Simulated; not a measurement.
The parent structure is KMgF$_{3}$ in the cubic perovskite structure (space group Pm-3m, No. 221; a = 3.991 Å).

One thing is altered: every lattice vector is shortened by 1.62 %, atoms relaxed at fixed cell.

Levels (PAW): PBEsol (420 eV, without spin-orbit coupling); r2SCAN (500 eV, no SOC); HSE06 (420 eV, no spin-orbit coupling).

One geometry, relaxed with PBEsol, under each level:

```tsv
level	band gap	lowest conduction level above the VBM at special points	pressure
PBEsol	7.49 eV	Γ 7.49 eV; X 10.25 eV; R 10.50 eV; M 11.08 eV	3.97 GPa
r2SCAN	8.63 eV	Γ 8.63 eV; X 11.31 eV; R 11.58 eV; M 12.16 eV	3.52 GPa
HSE06	[?]	[?]	–
```

### Question
Give the withheld HSE06 results.

### Answer

- HSE06, band gap: 9.95 eV
- HSE06, lowest conduction level above the VBM at special points: Γ 9.95 eV; X 12.75 eV; R 13.08 eV

Single points use the geometry relaxed with PBEsol. Their cutoffs differ, which shifts pressures a little. HSE06 gaps are upper bounds (no full band path). The cells carry an imposed strain or load. Stability against distortions was not tested.
